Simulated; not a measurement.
**HfSi2 (model structure, started from the AlB2 type, P6/mmm, No. 191, 3 atoms in the cell): enthalpy of formation by level of theory**

No measured value is used here.

| level (code) | value (eV/atom) |
|---|---|
| PBE | ___ |
| PBEsol | -0.242 |
| PBE-D3(BJ) | -0.255 |

Task: Complete the blanks.

Result: 
- PBE, value (eV/atom): -0.154

Density-functional levels without +SOC have no spin–orbit coupling, which shifts binding energies of heavy elements. Each level is taken at its own relaxed cell. The program's density-functional and Hartree–Fock values are scalar-relativistic unless marked +SOC, with PAW data made under PBE.

A model structure was made by putting elements into a prototype or built by hand; it is no filed structure, need not be a known phase, and can be a saddle point held by its symmetry.
